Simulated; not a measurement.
# Short convergence ladders for the (001) slab of ZrS2 (cut from a parent of space group no. 164; 6 atoms in the cell)

```xyz
6
Lattice="3.6710 0.0000 0.0000 -1.8355 3.1792 0.0000 0.0000 0.0000 22.7561" Properties=species:S:1:pos:R:3 pbc="T T T"
Zr     0.0000     0.0000     8.4593
S      0.0000     2.1194     9.9187
S      1.8355     1.0597     7.0000
Zr     0.0000     0.0000    14.2968
S      0.0000     2.1194    15.7561
S      1.8355     1.0597    12.8374
```

Base method: PBE, PAW files (plane waves).

Base settings: basis.ecutwfc = 420 eV; kpoints.mp_grid.grid = 7 7 1; hamiltonian.xc = pbe; hamiltonian.pseudopotentials = {kind: paw} (the program's default PAW files); scf.occupations.method = fermi_dirac; scf.occupations.width = 0.02 eV.

The count of work is k-points × plane waves × bands × iterations; it is no time. 

**The k-point mesh**

Only quantities that move along the ladder and can be compared are tabulated.

| kpoints.mp_grid.grid | free energy less the last step's (meV/atom) | largest difference of a force vector from the last step's (eV/Å) | gap on the mesh (eV) | count of work / last |
|---|---|---|---|---|
| 2 2 1 | 312.18 | 0.434 | 0.833 | 0.050 |
| 3 3 1 | 57.82 | 0.129 | 1.195 | 0.075 |
| 4 4 1 | 23.29 | 0.026 | 1.041 | 0.10 |
| 5 5 1 | 8.69 | 0.019 | 1.133 | 0.12 |
| 6 6 1 | 3.20 | 0.010 | 1.068 | 0.17 |
| 7 7 1 | 1.27 | 0.005 | 1.110 | 0.20 |
| 8 8 1 | 0.53 | 0.002 | 1.073 | 0.25 |
| 9 9 1 | 0.23 | 0.001 | 1.098 | 0.30 |
| 10 10 1 | 0.10 | 0.001 | 1.075 | 0.35 |
| 12 12 1 | 0.02 | 0.000 | 1.075 | 0.47 |
| 14 14 1 | 0.00 | 0.000 | 1.075 | 0.60 |
| 17 17 1 | 0.00 | 0.000 | 1.082 | 0.82 |
| 19 19 1 | 0.00 | 0.000 | 1.080 | 1.0 |

Coarsest kpoints.mp_grid.grid that holds the free energy within 5 meV/atom of the last step, with all finer ones: 6 6 1, at 0.17 of the last step's count of work; the step before is off by 8.7 meV/atom.

The gap on the mesh jumps up and down from mesh to mesh; it is no smooth measure of convergence.

**The depth of the slab**

On a (001) slab of ZrS2 (cut from a parent of space group no. 164; 3 atoms in the cell), and deeper slabs.

The mesh stays at the base's, so the ladder's end is converged at best in this setting alone.

Only quantities that move along the ladder and can be compared are tabulated.

| atoms | gap on the mesh (eV) | count of work / last |
|---|---|---|
| 3 | 1.176 | 0.073 |
| 6 | 1.110 | 0.18 |
| 9 | 1.081 | 0.39 |
| 12 | 1.045 | 0.68 |
| 15 | 1.002 | 1.0 |

State of the gap on the mesh at the end of the ladder: still drifting one way, by 0.079 eV over the last two steps, so the last step is no safe reference.

On the base run: the starting cell has typed, rounded lattice constants, without a prior relaxation at this level. The slab is cut from that crystal, and its faces are unrelaxed. Its lattice was rescaled by up to half a per cent. Spin polarisation is off, though cut faces can carry moments; a gap of a slab can lie between surface states. Another mesh or the band path of this cell gives a smaller gap, so this value is not converged in the mesh.

Keys are those of the program.
